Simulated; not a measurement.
The parent structure is TiAl$_{3}$ (space group I4/mmm, No. 139).

```
TiAl3
1.0
   -1.92294     1.92294     4.30997
    1.92294    -1.92294     4.30997
    1.92294     1.92294    -4.30997
Al Ti
3 1
Direct
  0.50000   0.50000   0.00000
  0.75000   0.25000   0.50000
  0.25000   0.75000   0.50000
  0.00000   0.00000   0.00000
```

Cartesian axes are those of the cell as printed.

Computed with Kohn–Sham DFT with the PBE functional, run with PAW and 420 eV plane waves, without spin-orbit coupling.

For the base:

The pressure is 0.0 GPa and the shortest interatomic distance comes out as 2.719 Å.

The change: biaxial strain −1.20 %, plane normal [001], relaxed out of plane (Cartesian); in-plane vectors clamped, the third vector and the atoms free.

Q: What does the calculation give for the pressure after the change?

A: The pressure (mean of the normal stresses, compression positive) goes from zero to 2.2 GPa.

The shortest interatomic distance lies in the strained plane, so the imposed strain alone sets it: it shrinks by 0.0326 Å to 2.687 Å.

Whether these cells are dynamically stable was not tested. The final runs are not spin-polarised.
